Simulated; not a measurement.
The starting structures come from a database of crystals and need not be the phases stable at ambient conditions.

 Where the default PAW files enter, the runs use the earlier of the program's two default sets.

Input:

```
CELL_PARAMETERS angstrom
      4.50617     0.00000     0.00000
      0.00000     6.34882     0.00000
      0.00000     0.00000     4.50617
ATOMIC_POSITIONS crystal
  Al 0.00000 0.00000 0.00000
  In 0.50000 0.50000 0.50000
  Sb 0.50000 0.76663 0.00000
  Sb 0.00000 0.23337 0.50000
```

Space group of this cell: P-4m2. The cell is taken as given.

The numbers are results of r2SCAN (plane waves, PAW), not measurements.

The current runs along the normal of the first two printed vectors; no spin-orbit coupling. Scaled by the factor s: all lengths (ions clamped). Meshes 8×6×8 and 8×6 across the current in all rows.

| s | mean pressure (GPa) | band gap (eV) |
|---|---|---|
| 0.98 | 3.3 | ? |
| 1.00 | -0.1 | 0.94 |
| 1.02 | -2.6 | 0.53 |

**Question.** Take the slope of the band gap against ln s from the two given rows, extrapolate to s = 0.98, and say what the run there gives.

**Answer.** Slope = (0.53 − 0.94) / ln 1.02 = -20.7 eV. The line gives 0.94 + (-20.7) × ln 0.98 = 1.36 eV. The run gives 1.11 eV, 0.25 eV under the line, 59 % of the predicted step.
